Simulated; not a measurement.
ZrB2: response to strain

Consider ZrB$_{2}$ (space group P6/mmm, No. 191; a = 3.171 Å, c = 3.542 Å; relaxed with 0.1 eV smearing). Axes: x lies along a and z along c of the hexagonal cell.

Strains are applied to the cell and any free atomic positions relax; under biaxial strain the out-of-plane vector relaxes too.

All numbers come from PBE, scalar-relativistic without spin-orbit coupling.

Candidates:
(a) biaxial strain −2.00 %, plane normal [001], relaxed out of plane
(b) biaxial strain +3.00 %, plane normal [001], relaxed out of plane
(c) biaxial strain −1.00 %, plane normal [001], relaxed out of plane
(d) biaxial strain +0.50 %, plane normal [001], relaxed out of plane
(e) biaxial strain −2.50 %, plane normal [001], relaxed out of plane

Order them by out-of-plane strain, highest first.

(e) biaxial strain −2.50 %, plane normal [001], relaxed out of plane (+1.44 %), (a) biaxial strain −2.00 %, plane normal [001], relaxed out of plane (+1.14 %), (c) biaxial strain −1.00 %, plane normal [001], relaxed out of plane (+0.56 %), (d) biaxial strain +0.50 %, plane normal [001], relaxed out of plane (-0.28 %), (b) biaxial strain +3.00 %, plane normal [001], relaxed out of plane (-1.63 %)

Stability against distortions was not tested. All final runs are without spin polarisation.
